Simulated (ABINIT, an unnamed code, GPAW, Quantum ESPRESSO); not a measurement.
One structure in several programs: Fe₃Ge (Fm-3m, 4 atoms in the cell)

Self-consistent single point.

```
CELL_PARAMETERS angstrom
      0.00000     2.81347     2.81347
      2.81347     0.00000     2.81347
      2.81347     2.81347     0.00000
ATOMIC_POSITIONS crystal
  Fe 0.50000 0.50000 0.50000
  Fe 0.25000 0.25000 0.25000
  Fe 0.75000 0.75000 0.75000
  Ge 0.00000 0.00000 0.00000
```
Moments meant for the start (each program seeds them in its own way; μB, in the order of the atoms Fe Fe Fe Ge): 4.0 4.0 4.0 0.0.

Shared settings, as the unnamed code writes them: kpoints.mp_grid.grid = 5 5 5; scf.occupations.method = fermi_dirac; scf.occupations.width = 0.136 eV. Potentials and cutoffs stand in the table.

```csv
code,model,pressure (GPa),size of the net moment (μB/atom),cutoff
ABINIT,"PBEsol, norm-conserving pseudopotentials (PseudoDojo nc-sr-04 PBEsol standard)",2.10,1.35,45 Ha
Quantum ESPRESSO,"PBEsol, PSlibrary ultrasoft (PBE) pseudopotentials",2.46,1.24,55 Ry
GPAW,"PBEsol, GPAW PAW datasets PBEsol (made by gpaw-setup)",3.22,1.26,800 eV
unnamed code,"PBEsol, PAW files made with PBE",0.70,1.26,default
```

On the unnamed code's run: the magnetic order is the one reached from the typed start; others were not searched systematically.

The spread over the programs that give each value: pressure within 2.52 GPa; size of the net moment within 0.11 μB/atom.

The unnamed code's pressure is given at a fixed set of plane waves, as the other plane-wave codes print theirs; with its correction for the finite basis it is 0.90 GPa. In the pressure, the unnamed code (by 1.58) lies more than 1 GPa from the median of the plane-wave programs.

On the base mesh (9 9 9) the same programs gave: the unnamed code pressure 0.48 GPa; Quantum ESPRESSO pressure 2.32 GPa; ABINIT pressure 1.73 GPa; GPAW pressure 2.98 GPa.

The starting cell comes from a database of computed structures (which also holds hypothetical and non-ambient phases and stackings), without a prior relaxation at this level. Its lattice was rescaled by a random factor within 2.5 % of one.

Left out of this page: FLEUR (with a known weakness of the program).

Keys are those of the unnamed code.
